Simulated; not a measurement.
## (AlSb)6/(InAs)6 zinc blende (001) superlattice on InP -1.0%

A (001) superlattice of 6 double layers of AlSb and 6 of InAs (both in the zinc blende type), in-plane lattice that of InP strained by -1 %; the cell holds Al6Sb6In6As6; its two interfaces are unlike, and offsets are their mean.

These are PBE (plane waves to 420 eV, PAW) values and carry that method's errors. Scalar-relativistic, without spin–orbit coupling; with elements this heavy it can move edges by tenths of an eV. Its k-point mesh 8×8×1, Fermi–Dirac width 0.01 eV.

| Property | Result |
|---|---|
| period | 38.98 Å |
| in-plane lattice vector | 4.173 Å |
| strain of bulk AlSb held on this lattice, in plane and along the normal | -5.21 %, then +4.70 % |
| strain of bulk InAs held on this lattice, in plane and along the normal | -4.62 %, then +4.73 % |
| PBE gap of the superlattice over the mesh and listed points off it | under 0.05 eV, a closing that PBE's small gaps can cause |

```yaml
crystal:
  lattice:
    - [4.17260, 0.00000, 0.00000]
    - [0.00000, 4.17260, 0.00000]
    - [0.00000, 0.00000, 38.98417]
  atoms:
    - { symbol: Al, position: [0.00000, 0.00000, 0.99753] }
    - { symbol: Sb, position: [0.50000, 0.00000, 0.03942] }
    - { symbol: Al, position: [0.50000, 0.50000, 0.08111] }
    - { symbol: Sb, position: [0.00000, 0.50000, 0.12295] }
    - { symbol: Al, position: [0.00000, 0.00000, 0.16471] }
    - { symbol: Sb, position: [0.50000, 0.00000, 0.20654] }
    - { symbol: Al, position: [0.50000, 0.50000, 0.24832] }
    - { symbol: Sb, position: [0.00000, 0.50000, 0.29014] }
    - { symbol: Al, position: [0.00000, 0.00000, 0.33195] }
    - { symbol: Sb, position: [0.50000, 0.00000, 0.37378] }
    - { symbol: Al, position: [0.50000, 0.50000, 0.41572] }
    - { symbol: Sb, position: [0.00000, 0.50000, 0.45703] }
    - { symbol: In, position: [0.00000, 0.00000, 0.50478] }
    - { symbol: As, position: [0.50000, 0.00000, 0.54615] }
    - { symbol: In, position: [0.50000, 0.50000, 0.58788] }
    - { symbol: As, position: [0.00000, 0.50000, 0.62937] }
    - { symbol: In, position: [0.00000, 0.00000, 0.67100] }
    - { symbol: As, position: [0.50000, 0.00000, 0.71252] }
    - { symbol: In, position: [0.50000, 0.50000, 0.75411] }
    - { symbol: As, position: [0.00000, 0.50000, 0.79565] }
    - { symbol: In, position: [0.00000, 0.00000, 0.83720] }
    - { symbol: As, position: [0.50000, 0.00000, 0.87875] }
    - { symbol: In, position: [0.50000, 0.50000, 0.92021] }
    - { symbol: As, position: [0.00000, 0.50000, 0.96229] }
```
